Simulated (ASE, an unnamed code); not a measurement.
A thermal frame of CoSi2 (fluorite type), cell Co32Si64, begun in the crystal structure [in the CHGNet run: it stayed crystalline; mean temperature 1454 K (target 1470 K); density 4.67 g/cm³, volume +6 % from the start crystal's], from MD with the machine-learned potential CHGNet 0.3.0 in ASE at 1470 K. Level of theory: PBE (plane waves, PAW; the unnamed code).

```
Item                                               Value
-----------------  -------------------------------------
plane-wave cutoff                                 420 eV
k-points                      one point, (1/4, 1/4, 1/4)
Fermi-Dirac width                               0.127 eV
spin               not polarised; no spin-orbit coupling
```

A check of the k-sampling: on the last frame of the same run a denser mesh moved the PBE forces by 0.030 eV/Å rms, the static pressure by 0.05 GPa and the free energy by 2 meV/atom. CHGNet's forces on these frames are only 0.71 times the DFT ones, so the atoms are displaced more than DFT's own dynamics would at this temperature.

```
CELL_PARAMETERS angstrom
     10.93907     0.00000     0.00000
      0.00000    10.93907     0.00000
      0.00000     0.00000    10.93907
ATOMIC_POSITIONS crystal
  Co 0.96531 0.98876 0.00469
  Si 0.12008 0.39240 0.41783
  Si 0.11690 0.14182 0.38216
  Co 0.98682 0.27090 0.30241
  Si 0.13120 0.12692 0.11488
  Si 0.10772 0.39320 0.15421
  Co 0.23747 0.01610 0.23945
  Si 0.34444 0.37204 0.12920
  Si 0.36327 0.13125 0.12080
  Co 0.21164 0.27527 0.97198
  Si 0.36606 0.14308 0.38761
  Si 0.35895 0.38510 0.35581
  Co 0.98543 0.02704 0.50291
  Si 0.09218 0.39534 0.87850
  Si 0.08934 0.11992 0.89674
  Co 0.97798 0.25915 0.75412
  Si 0.12075 0.13274 0.63788
  Si 0.11422 0.36743 0.63452
  Co 0.23594 0.99099 0.73800
  Si 0.33745 0.38572 0.65135
  Si 0.36077 0.14327 0.60320
  Co 0.24292 0.27946 0.51037
  Si 0.34682 0.11410 0.84365
  Si 0.34366 0.37543 0.86994
  Co 0.96624 0.48419 0.99115
  Si 0.13352 0.87770 0.34018
  Si 0.12773 0.62835 0.36359
  Co 0.97149 0.75188 0.27245
  Si 0.08450 0.58028 0.12339
  Si 0.09720 0.86844 0.13264
  Co 0.25183 0.52804 0.22138
  Si 0.38717 0.90914 0.11182
  Si 0.36901 0.65649 0.12208
  Co 0.18691 0.73225 0.01521
  Si 0.35809 0.65024 0.39363
  Si 0.36456 0.89425 0.37319
  Co 0.99187 0.50315 0.52021
  Si 0.08586 0.90441 0.87025
  Si 0.09172 0.62077 0.85447
  Co 0.96813 0.77549 0.74747
  Si 0.08655 0.64309 0.62260
  Si 0.09984 0.90623 0.62558
  Co 0.23766 0.49467 0.75581
  Si 0.38790 0.86221 0.63569
  Si 0.34855 0.64288 0.63776
  Co 0.20008 0.76175 0.51076
  Si 0.31985 0.61709 0.90380
  Si 0.30080 0.87380 0.88935
  Co 0.47589 0.00621 0.96450
  Si 0.58063 0.38172 0.37079
  Si 0.60362 0.11568 0.38058
  Co 0.46668 0.23445 0.23726
  Si 0.60640 0.12932 0.11988
  Si 0.60778 0.40869 0.12421
  Co 0.71585 0.01181 0.26346
  Si 0.85933 0.37348 0.13778
  Si 0.88965 0.13565 0.17149
  Co 0.72548 0.23894 0.03044
  Si 0.84316 0.13330 0.37425
  Si 0.84679 0.40571 0.40683
  Co 0.48865 0.99149 0.51196
  Si 0.58684 0.34109 0.88557
  Si 0.62708 0.12162 0.87756
  Co 0.46965 0.22454 0.75887
  Si 0.60762 0.15739 0.60407
  Si 0.58821 0.40940 0.59171
  Co 0.72995 0.01854 0.74232
  Si 0.82754 0.35684 0.64347
  Si 0.85753 0.12545 0.61883
  Co 0.70654 0.26759 0.49014
  Si 0.86188 0.11902 0.86499
  Si 0.80278 0.34321 0.87872
  Co 0.46134 0.49398 0.02122
  Si 0.61902 0.85173 0.37460
  Si 0.60166 0.63842 0.38280
  Co 0.47305 0.78613 0.24588
  Si 0.57263 0.64959 0.09126
  Si 0.59832 0.89753 0.12667
  Co 0.73935 0.51571 0.25132
  Si 0.86027 0.87260 0.13558
  Si 0.86296 0.62133 0.16172
  Co 0.75300 0.76443 0.02905
  Si 0.85970 0.65393 0.40349
  Si 0.85869 0.88605 0.39480
  Co 0.44305 0.49102 0.49064
  Si 0.59619 0.86657 0.88804
  Si 0.63356 0.60317 0.89232
  Co 0.47379 0.73527 0.78338
  Si 0.61103 0.66083 0.65370
  Si 0.61201 0.87960 0.64013
  Co 0.71962 0.49489 0.73055
  Si 0.86088 0.86977 0.62347
  Si 0.86379 0.64532 0.63655
  Co 0.72028 0.75896 0.50742
  Si 0.84611 0.60703 0.90520
  Si 0.83914 0.89355 0.87264
```

Q: Give the forces on all atoms (eV/Å), the static pressure (no kinetic part).

A: 
```json
[
 {"atom": "Co1", "Fx Fy Fz": "0.581 2.074 1.111"},
 {"atom": "Si2", "Fx Fy Fz": "-1.144 0.483 -2.622"},
 {"atom": "Si3", "Fx Fy Fz": "0.793 -0.760 0.350"},
 {"atom": "Co4", "Fx Fy Fz": "-0.210 1.014 -1.745"},
 {"atom": "Si5", "Fx Fy Fz": "-1.435 0.698 0.199"},
 {"atom": "Si6", "Fx Fy Fz": "-0.107 -5.200 -0.179"},
 {"atom": "Co7", "Fx Fy Fz": "0.680 -0.215 0.673"},
 {"atom": "Si8", "Fx Fy Fz": "-0.051 -1.132 -0.815"},
 {"atom": "Si9", "Fx Fy Fz": "-0.847 -0.539 -2.176"},
 {"atom": "Co10", "Fx Fy Fz": "0.022 -2.829 3.030"},
 {"atom": "Si11", "Fx Fy Fz": "-0.721 -1.117 -1.045"},
 {"atom": "Si12", "Fx Fy Fz": "-1.513 -0.761 -0.950"},
 {"atom": "Co13", "Fx Fy Fz": "0.110 -0.661 -0.810"},
 {"atom": "Si14", "Fx Fy Fz": "0.243 -0.879 -1.900"},
 {"atom": "Si15", "Fx Fy Fz": "0.576 1.578 -1.463"},
 {"atom": "Co16", "Fx Fy Fz": "-0.175 -1.063 0.316"},
 {"atom": "Si17", "Fx Fy Fz": "-0.717 0.670 -0.752"},
 {"atom": "Si18", "Fx Fy Fz": "-1.617 1.130 1.305"},
 {"atom": "Co19", "Fx Fy Fz": "0.031 0.372 0.138"},
 {"atom": "Si20", "Fx Fy Fz": "3.653 -1.757 -2.378"},
 {"atom": "Si21", "Fx Fy Fz": "0.116 -1.389 1.987"},
 {"atom": "Co22", "Fx Fy Fz": "1.732 -2.209 -1.265"},
 {"atom": "Si23", "Fx Fy Fz": "-1.521 0.319 2.351"},
 {"atom": "Si24", "Fx Fy Fz": "1.866 -0.318 1.051"},
 {"atom": "Co25", "Fx Fy Fz": "-0.601 -0.602 1.334"},
 {"atom": "Si26", "Fx Fy Fz": "-1.038 0.059 2.833"},
 {"atom": "Si27", "Fx Fy Fz": "-0.940 -0.110 0.783"},
 {"atom": "Co28", "Fx Fy Fz": "1.772 0.563 -0.024"},
 {"atom": "Si29", "Fx Fy Fz": "-0.553 5.983 -0.790"},
 {"atom": "Si30", "Fx Fy Fz": "-0.315 0.766 -0.711"},
 {"atom": "Co31", "Fx Fy Fz": "-0.070 -0.121 2.124"},
 {"atom": "Si32", "Fx Fy Fz": "-3.140 -0.681 0.613"},
 {"atom": "Si33", "Fx Fy Fz": "-2.352 0.239 0.420"},
 {"atom": "Co34", "Fx Fy Fz": "1.044 0.165 -0.895"},
 {"atom": "Si35", "Fx Fy Fz": "-0.589 0.313 -1.303"},
 {"atom": "Si36", "Fx Fy Fz": "-0.724 0.260 0.819"},
 {"atom": "Co37", "Fx Fy Fz": "-1.258 0.351 -0.375"},
 {"atom": "Si38", "Fx Fy Fz": "0.138 -2.307 -0.456"},
 {"atom": "Si39", "Fx Fy Fz": "-0.440 0.700 1.048"},
 {"atom": "Co40", "Fx Fy Fz": "1.585 -1.021 1.938"},
 {"atom": "Si41", "Fx Fy Fz": "1.205 -0.036 1.168"},
 {"atom": "Si42", "Fx Fy Fz": "-0.959 -1.725 -0.757"},
 {"atom": "Co43", "Fx Fy Fz": "-2.760 3.550 0.985"},
 {"atom": "Si44", "Fx Fy Fz": "-2.095 0.820 0.247"},
 {"atom": "Si45", "Fx Fy Fz": "-0.430 -1.052 -0.322"},
 {"atom": "Co46", "Fx Fy Fz": "2.449 0.681 -0.897"},
 {"atom": "Si47", "Fx Fy Fz": "1.097 0.637 -1.111"},
 {"atom": "Si48", "Fx Fy Fz": "2.538 -1.253 0.428"},
 {"atom": "Co49", "Fx Fy Fz": "-0.359 0.435 0.844"},
 {"atom": "Si50", "Fx Fy Fz": "0.966 -0.010 -1.204"},
 {"atom": "Si51", "Fx Fy Fz": "-1.047 1.161 0.175"},
 {"atom": "Co52", "Fx Fy Fz": "1.742 2.454 1.690"},
 {"atom": "Si53", "Fx Fy Fz": "-1.832 -1.741 1.428"},
 {"atom": "Si54", "Fx Fy Fz": "0.715 -1.665 1.130"},
 {"atom": "Co55", "Fx Fy Fz": "1.854 -1.524 -1.260"},
 {"atom": "Si56", "Fx Fy Fz": "-0.467 -0.205 0.419"},
 {"atom": "Si57", "Fx Fy Fz": "-0.976 -0.097 -2.646"},
 {"atom": "Co58", "Fx Fy Fz": "1.746 1.692 -1.215"},
 {"atom": "Si59", "Fx Fy Fz": "-0.179 0.216 2.019"},
 {"atom": "Si60", "Fx Fy Fz": "-0.005 -0.378 -1.024"},
 {"atom": "Co61", "Fx Fy Fz": "-0.323 0.492 -0.476"},
 {"atom": "Si62", "Fx Fy Fz": "-0.764 1.667 0.336"},
 {"atom": "Si63", "Fx Fy Fz": "-0.944 0.137 0.478"},
 {"atom": "Co64", "Fx Fy Fz": "2.030 2.347 -1.084"},
 {"atom": "Si65", "Fx Fy Fz": "-1.258 -2.262 2.416"},
 {"atom": "Si66", "Fx Fy Fz": "0.828 -0.840 1.946"},
 {"atom": "Co67", "Fx Fy Fz": "0.181 -1.025 -0.606"},
 {"atom": "Si68", "Fx Fy Fz": "1.422 0.297 -1.431"},
 {"atom": "Si69", "Fx Fy Fz": "-0.599 0.851 0.421"},
 {"atom": "Co70", "Fx Fy Fz": "1.917 1.050 -1.151"},
 {"atom": "Si71", "Fx Fy Fz": "-0.346 0.558 0.893"},
 {"atom": "Si72", "Fx Fy Fz": "3.036 1.851 -0.571"},
 {"atom": "Co73", "Fx Fy Fz": "0.459 0.629 -2.119"},
 {"atom": "Si74", "Fx Fy Fz": "-0.939 3.588 -0.742"},
 {"atom": "Si75", "Fx Fy Fz": "-0.218 -1.594 -0.462"},
 {"atom": "Co76", "Fx Fy Fz": "0.745 -2.179 -0.206"},
 {"atom": "Si77", "Fx Fy Fz": "2.936 0.290 2.195"},
 {"atom": "Si78", "Fx Fy Fz": "2.330 -0.078 -0.239"},
 {"atom": "Co79", "Fx Fy Fz": "-2.391 -1.530 1.988"},
 {"atom": "Si80", "Fx Fy Fz": "0.785 1.284 2.057"},
 {"atom": "Si81", "Fx Fy Fz": "0.656 1.463 -2.194"},
 {"atom": "Co82", "Fx Fy Fz": "-2.909 -1.869 -2.392"},
 {"atom": "Si83", "Fx Fy Fz": "-0.234 -2.328 -0.389"},
 {"atom": "Si84", "Fx Fy Fz": "-0.089 0.573 -1.024"},
 {"atom": "Co85", "Fx Fy Fz": "0.546 2.110 0.955"},
 {"atom": "Si86", "Fx Fy Fz": "1.406 -0.247 -0.531"},
 {"atom": "Si87", "Fx Fy Fz": "-1.911 0.648 -1.121"},
 {"atom": "Co88", "Fx Fy Fz": "0.053 0.286 -0.056"},
 {"atom": "Si89", "Fx Fy Fz": "-0.001 -2.086 -0.415"},
 {"atom": "Si90", "Fx Fy Fz": "0.086 1.012 0.049"},
 {"atom": "Co91", "Fx Fy Fz": "-0.574 0.888 1.864"},
 {"atom": "Si92", "Fx Fy Fz": "-1.287 2.655 -0.751"},
 {"atom": "Si93", "Fx Fy Fz": "-1.511 -2.130 -0.031"},
 {"atom": "Co94", "Fx Fy Fz": "0.815 -0.796 1.623"},
 {"atom": "Si95", "Fx Fy Fz": "0.185 1.611 -1.308"},
 {"atom": "Si96", "Fx Fy Fz": "-0.180 -1.350 0.213"}
]
```
* **static pressure (no kinetic part)**: 0.83 GPa
